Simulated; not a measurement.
Functionals compared on a constructed model of the (111) surface of fcc Rh, a pseudomorphic layer of Co in the host's stacking (bottom of the slab: a bare face, its two planes held), in the program (plane waves, PAW). The structure was relaxed with PBE; the other rows are single points on it. Cutoff 420 eV.

Model: 7-atom slab, 13.4 Å thick at the start with caps and adatoms (thin: gaps and levels are the slab's own), 16x16x1 mesh, Fermi-Dirac 0.1 eV, dipole correction, 2 atoms held, the rest relaxed; held to the start's symmetry, so lower structures may exist; spin-polarised, ending with about 2.2 μB a cell; orders that need a larger cell were not tried, no spin-orbit, no U. In PBE it is, or lies within 0.01 eV a 1x1 cell of, the lowest of the 2 structures of its composition computed so far; subsurface sites and larger cells were not tried. These notes are the PBE run's.

| functional | work function of the top face (eV) | magnetic moment of the cell (μB) | rough cost of the single point |
|---|---|---|---|
| PBE | 4.71 | 2.22 | – |
| RPBE | 4.54 | 2.26 | very roughly 60 core-seconds |

The program is an electronic-structure code.
